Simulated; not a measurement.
System: interstitial Si in hcp Ru (neutral cell). The step: a concerted move, in which Si travels most; the atom moves 2.71 Å along (-1.00, 0.00, 0.00) of the unit cell; the moving atom starts with neighbours 6 Ru at 2.17 Å and ends with 6 Ru at 2.17 Å. DFT values are from the program (plane-wave PAW, 420 eV unless said) in a cell of 36 host sites, spin-restricted, static, with no finite-size correction. Sites that were not tried may lie lower. The 2×2×2 mesh is too coarse for this metal cell: going to 4×4×4 moves the PBE barrier by more than the change of functional does, so the r2SCAN barrier is to be compared only with PBE on the same 2×2×2 mesh and isn't a converged value. For the PBE band: the saddle point's order was not checked, and it lies on a symmetry element of the cell, where a band can be held.

```json
[
 {"Level": "CHGNet universal potential (has no charge state), its own band", "Forward barrier (eV)": "0.44", "Cost of the band or of the saddle's single point": "-"},
 {"Level": "PBE, a 2×2×2 k-point mesh shifted by half a step along c, band relaxed", "Forward barrier (eV)": "0.68", "Cost of the band or of the saddle's single point": "about 30 core-minutes (a rough figure)"},
 {"Level": "PBE, a 4×4×4 k-point mesh shifted by half a step along c, same geometries", "Forward barrier (eV)": "0.88", "Cost of the band or of the saddle's single point": "roughly 6 core-minutes"},
 {"Level": "r2SCAN at 500 eV, a 2×2×2 k-point mesh shifted by half a step along c, same geometries", "Forward barrier (eV)": "0.59", "Cost of the band or of the saddle's single point": "very roughly 2.1 core-minutes"}
]
```

The program is a code for electronic structure.
